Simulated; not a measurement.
A computed series for HfS2: response to strain

The parent structure is HfS$_{2}$ in the CdI2 type structure (space group P-3m1, No. 164; a = 3.6057 Å, c = 5.7676 Å; layered, stacked along the Cartesian z axis). Axes: x lies along a and z along c of the hexagonal cell.

Strains are applied to the cell and any free atomic positions relax.

Level of theory: PBE-D3(BJ), PAW, 420 eV (no spin-orbit coupling).

```
variant                            gap character  smallest direct gap  band gap
------------------------------  ----------------  -------------------  --------
base                                           –              1.81 eV   0.85 eV
uniaxial strain ε_xx = −3.00 %  indirect, Γ → M₂              1.54 eV   0.63 eV
uniaxial strain ε_xx = −2.50 %  indirect, Γ → M₂              1.62 eV   0.69 eV
uniaxial strain ε_xx = −1.50 %  indirect, Γ → M₂              1.74 eV   0.76 eV
uniaxial strain ε_xx = −1.00 %  indirect, Γ → M₂              1.77 eV   0.79 eV
uniaxial strain ε_xx = +0.50 %  indirect, Γ → L₂              1.80 eV   0.86 eV
uniaxial strain ε_xx = +1.00 %  indirect, Γ → L₂              1.79 eV   0.88 eV
uniaxial strain ε_xx = +2.00 %  indirect, Γ → L₂              1.73 eV   0.91 eV
uniaxial strain ε_xx = +2.50 %  indirect, Γ → L₂              1.70 eV   0.92 eV
uniaxial strain ε_xx = +3.00 %  indirect, Γ → L₂              1.67 eV   0.94 eV
```

Spin-orbit coupling, missing from the scalar runs, can matter with Hf. Whether these cells are dynamically stable was not tested. Labels are those of the standard path for the cell's own space group.
